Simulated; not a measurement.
Start of a relaxation of (GaSb)6/(InSb)6 zinc blende (001) superlattice on InSb +3.0%:

```xyz
24
Lattice="4.8374 0.0000 0.0000 0.0000 4.8374 0.0000 0.0000 0.0000 36.8245" Properties=species:S:1:pos:R:3 pbc="T T T"
Ga     0.0000     0.0000     0.0000
Sb     2.4187     0.0000     1.4473
Ga     2.4187     2.4187     2.8946
Sb     0.0000     2.4187     4.3419
Ga     0.0000     0.0000     5.7892
Sb     2.4187     0.0000     7.2365
Ga     2.4187     2.4187     8.6838
Sb     0.0000     2.4187    10.1311
Ga     0.0000     0.0000    11.5784
Sb     2.4187     0.0000    13.0257
Ga     2.4187     2.4187    14.4730
Sb     0.0000     2.4187    15.9203
In     0.0000     0.0000    17.5417
Sb     2.4187     0.0000    19.1631
In     2.4187     2.4187    20.7845
Sb     0.0000     2.4187    22.4059
In     0.0000     0.0000    24.0273
Sb     2.4187     0.0000    25.6487
In     2.4187     2.4187    27.2701
Sb     0.0000     2.4187    28.8915
In     0.0000     0.0000    30.5129
Sb     2.4187     0.0000    32.1343
In     2.4187     2.4187    33.7557
Sb     0.0000     2.4187    35.3772
```

Method: PBE (plane waves to 420 eV, PAW). Scalar-relativistic, without spin–orbit coupling. Its k-point mesh 7×7×1, Fermi–Dirac width 0.01 eV.

Held fixed: cell quantities a, b, angles; free forces relaxed under 0.02 eV/Å.

**Question.** What does it relax into, and how much energy is released?

**Answer.** The energy falls by 0.046 eV, and the end has space group P-4m2, which the start had and the run cannot lower.

```xyz
24
Lattice="4.8374 0.0000 0.0000 0.0000 4.8374 0.0000 0.0000 0.0000 36.0916" Properties=species:S:1:pos:R:3 pbc="T T T"
Ga     0.0000     0.0000     0.0619
Sb     2.4187     0.0000     1.4730
Ga     2.4187     2.4187     2.8788
Sb     0.0000     2.4187     4.2853
Ga     0.0000     0.0000     5.6889
Sb     2.4187     0.0000     7.0925
Ga     2.4187     2.4187     8.4961
Sb     0.0000     2.4187     9.8997
Ga     0.0000     0.0000    11.3062
Sb     2.4187     0.0000    12.7120
Ga     2.4187     2.4187    14.1230
Sb     0.0000     2.4187    15.5237
In     0.0000     0.0000    17.1252
Sb     2.4187     0.0000    18.7237
In     2.4187     2.4187    20.3253
Sb     0.0000     2.4187    21.9289
In     0.0000     0.0000    23.5333
Sb     2.4187     0.0000    25.1383
In     2.4187     2.4187    26.7432
Sb     0.0000     2.4187    28.3477
In     0.0000     0.0000    29.9512
Sb     2.4187     0.0000    31.5529
In     2.4187     2.4187    33.1514
Sb     0.0000     2.4187    34.7528
```
